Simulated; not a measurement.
Consider a periodic stack without vacuum, fluorite-type CoSi2 (0 0 1) on germanium (0 0 1) (film strained to the substrate, faces as cut): substrate slab Ge48, film Co20Si40, surface cells [[2, 0], [2, 2]] and [[-3, -1], [-1, -2]], film strained by -3.9 and -3.9 %, faces Ge/Ge and Si/Co as cut (like faces can put a slab off its formula). Its relaxed structure:

```
Co5Ge12Si10
1.0
    8.14585    -0.00002    -0.01758
    0.00001     8.14588    -0.00386
    2.31164     1.00158    28.79268
Ge Co Si
48 20 40
Direct
  0.00658   0.97672   0.04805
  0.51630   0.98673   0.08222
  0.96542   0.45445   0.06875
  0.49975   0.52149   0.06035
  0.76078   0.34681   0.01323
  0.25172   0.39716   0.02900
  0.71521   0.85565   0.02541
  0.31731   0.08898   0.02935
  0.74517   0.21601   0.16861
  0.23921   0.21377   0.16385
  0.72051   0.71546   0.16646
  0.19193   0.71092   0.16737
  0.00141   0.19366   0.11382
  0.51758   0.26070   0.11763
  0.97124   0.72723   0.10812
  0.46401   0.72457   0.12484
  0.94598   0.95601   0.26638
  0.44351   0.94881   0.26638
  0.94700   0.45271   0.26980
  0.44632   0.45271   0.26404
  0.72021   0.46126   0.21756
  0.20080   0.45252   0.21611
  0.70814   0.95915   0.21698
  0.20885   0.95947   0.21544
  0.66513   0.18462   0.36688
  0.17111   0.19359   0.36653
  0.66718   0.68706   0.36595
  0.17031   0.69584   0.36722
  0.93075   0.19394   0.31810
  0.43189   0.19733   0.31502
  0.93498   0.70209   0.31731
  0.43140   0.69259   0.31581
  0.89105   0.93047   0.46541
  0.39017   0.92765   0.47074
  0.88976   0.42684   0.46840
  0.39196   0.42863   0.46357
  0.65937   0.43079   0.41573
  0.15014   0.43836   0.41610
  0.65002   0.92698   0.41718
  0.15918   0.94059   0.41751
  0.56915   0.25489   0.57415
  0.07946   0.14426   0.56530
  0.64641   0.68956   0.56576
  0.14743   0.58262   0.57266
  0.83701   0.16758   0.51769
  0.35273   0.18397   0.51720
  0.91202   0.67740   0.51672
  0.40143   0.65988   0.51725
  0.29989   0.89350   0.78457
  0.89877   0.09092   0.78677
  0.10829   0.48739   0.78474
  0.70426   0.68963   0.78472
  0.50000   0.29471   0.78484
  0.43606   0.60146   0.68421
  0.03223   0.80406   0.68987
  0.22186   0.20491   0.68469
  0.83190   0.40308   0.68340
  0.62490   0.00140   0.69023
  0.22226   0.87910   0.98548
  0.84240   0.07888   0.98042
  0.03222   0.45991   0.98133
  0.64977   0.62210   0.98568
  0.48760   0.29196   0.97918
  0.37240   0.60044   0.88533
  0.97354   0.77950   0.88466
  0.18751   0.17838   0.88604
  0.77845   0.37603   0.87912
  0.55830   0.95996   0.88779
  0.11285   0.00122   0.73773
  0.71542   0.19905   0.73726
  0.91787   0.59390   0.73711
  0.51423   0.79336   0.73724
  0.31704   0.39697   0.73411
  0.21944   0.69543   0.73667
  0.81598   0.89691   0.73733
  0.01300   0.29559   0.73691
  0.61876   0.49743   0.73562
  0.41118   0.10047   0.73654
  0.24507   0.72231   0.64073
  0.84126   0.90823   0.64209
  0.04701   0.31760   0.63396
  0.64189   0.50119   0.63504
  0.43761   0.09470   0.64160
  0.14286   0.00314   0.63847
  0.74879   0.19525   0.64155
  0.93550   0.62175   0.64147
  0.54195   0.81527   0.63848
  0.34290   0.40800   0.63791
  0.05557   0.97595   0.93286
  0.66551   0.16921   0.92719
  0.86136   0.56848   0.92968
  0.45065   0.76592   0.94557
  0.26659   0.38125   0.93414
  0.15335   0.67523   0.93790
  0.75595   0.86377   0.93465
  0.96430   0.27397   0.92869
  0.56789   0.47962   0.92466
  0.36396   0.07738   0.93917
  0.18561   0.68789   0.83348
  0.78493   0.88291   0.83559
  0.99726   0.28250   0.83435
  0.58615   0.48866   0.83397
  0.38890   0.08511   0.83330
  0.08882   0.98622   0.83546
  0.68167   0.17728   0.83491
  0.89267   0.58598   0.83265
  0.48885   0.78610   0.83073
  0.29163   0.39087   0.83669
```

The relaxation set out from a structure prepared with a machine-learned potential, and the result is one local minimum, with the in-plane cell held and forces under 0.04 eV/Å; the film can end far from its bulk form.

The numbers are results of PBE (plane waves to 420 eV, PAW), not measurements. Spin–orbit coupling is left out; the runs are not spin-polarised; PBE gaps are too small against experiment, and bulk germanium has none here. Its k-point mesh 3×3×1, Fermi–Dirac width 0.05 eV.

Q: Read the geometry of the two interfaces off the relaxed structure above. What slope does the calculation give for the mean potential energy in the substrate?

A: The interface area is 66.4 Å² and the period is 28.80 Å. The gaps between the outermost planes at the two interfaces is 1.72 and 0.79 Å, the Co–Ge contacts across the interfaces within 1.22 times the sum of covalent radii is 14, mean 2.48 Å and the Ge–Si contacts across the interfaces within 1.22 times the sum of covalent radii is 12, mean 2.56 Å. The slope of the mean potential energy in the substrate is -1.7 MV/cm × e.
